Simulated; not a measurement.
A geometry from early in the relaxation of F on the 1x1 (101) surface of tetragonal HfO2 (a metastable polymorph) (cut with top plane O), one in a 1x1 cell, started at the site 'bridge O-O (span 4.0 Å)'.

Host crystal: tetragonal HfO2, with a band gap (PBE, scalar-relativistic without spin-orbit coupling).

```
CELL_PARAMETERS angstrom
      3.60437     0.00000     0.00000
      0.00000     6.37980     0.00000
      0.00000     0.00000    27.00000
ATOMIC_POSITIONS crystal
  O  0.50000 0.49823 0.35994
  O  0.00000 0.06249 0.36635
  Hf 0.00000 0.67743 0.39515
  Hf 0.50000 0.20103 0.38953
  O  0.50000 0.82681 0.41413
  O  0.00000 0.39012 0.42622
  O  0.50000 0.16626 0.46739
  O  0.00000 0.72762 0.47620
  Hf 0.00000 0.35300 0.50309
  Hf 0.50000 0.87026 0.49691
  O  0.50000 0.49563 0.52380
  O  0.00000 0.05699 0.53261
  O  0.50000 0.83313 0.57378
  O  0.00000 0.39644 0.58587
  Hf 0.00000 0.02223 0.61047
  Hf 0.50000 0.54583 0.60485
  O  0.50000 0.16077 0.63365
  O  0.00000 0.72502 0.64006
  F  0.25000 0.44290 0.68303
```

Set-up: 19 atoms, 7.6 Å thick at the start under the adsorbate (thin: gaps and levels are the slab's own); mesh 6x3x1; 0.01 eV smearing; dipole correction on; one frame; no symmetry held; spin-polarised, no spin-orbit, no U, no dispersion correction.

Problem. Which of the free atoms feel forces over three tenths of the largest with PBE, and what are they? Held atoms (counted from 1): 1, 2, 3, 4, 5, 6, 7, 8.

Solution. 

| atom | Fx (eV/Å) | Fy | Fz |
|---|---|---|---|
| Hf16 | -0.46 | -1.35 | 2.33 |
| F19 | 0.66 | 0.52 | -1.19 |
| O17 | 0.12 | -0.95 | -0.55 |
| Hf15 | 0.13 | 0.98 | 0.37 |
| O18 | -0.38 | 0.60 | -0.46 |
